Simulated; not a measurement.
cubic perovskite CsPbBr3, (001) cell, strained to CsSnBr3 -3.0% (CsPbBr3 held in this type, which need not be the stable form; untilted and non-polar, as the cell's symmetry holds it, where a distortion can lie lower; held in plane at the lattice of CsSnBr3 strained by -3 %): strain -4.78 and -4.78 % in plane, +1.65 % along the normal after relaxing.

```xyz
5
Lattice="5.7133 0.0000 0.0000 0.0000 5.7133 0.0000 0.0000 0.0000 6.0991" Properties=species:S:1:pos:R:3 pbc="T T T"
Cs     0.0000     0.0000     0.0000
Br     2.8567     2.8567     0.0000
Pb     2.8567     2.8567     3.0496
Br     2.8567     0.0000     3.0496
Br     0.0000     2.8567     3.0496
```

Levels used, each named beside its values: PBE (plane waves to 420 eV, PAW); r2SCAN (plane waves to 500 eV, PAW); PBE with spin-orbit coupling (plane waves to 420 eV, PAW); HSE06 (plane waves to 420 eV, PAW); HSE06 with spin-orbit coupling (plane waves to 420 eV, PAW). Geometries and values that name no level are of the first. Values not marked SOC have no spin–orbit coupling. Its k-point mesh 6×6×5, Fermi–Dirac width 0.01 eV. HSE06 ran on meshes of its own (4×4×3, 3×3×3); its edges and gaps are taken over the mesh and over extra points off it, mostly where PBE has its edges.

All levels ran on one geometry.

| level | mesh | gap (eV) | valence edge over the mean potential (eV) | conduction edge (eV) |
|---|---|---|---|---|
| PBE | 6×6×5 | 1.11 | 1.63 | 2.74 |
| r2SCAN | 6×6×5 | 1.44 | 1.42 | 2.86 |
| HSE06 | 4×4×3 | ___ | ___ | ___ |
| PBE+SOC | 6×6×5 | 0.16 | 1.69 | 1.85 |
| HSE06+SOC | 3×3×3 | ___ | ___ | ___ |

### Question
Complete the blanks.

### Answer

- HSE06, gap (eV): 1.66
- HSE06, valence edge over the mean potential (eV): 1.27
- HSE06, conduction edge (eV): 2.92
- HSE06+SOC, gap (eV): 0.60
- HSE06+SOC, valence edge over the mean potential (eV): 1.37
- HSE06+SOC, conduction edge (eV): 1.97
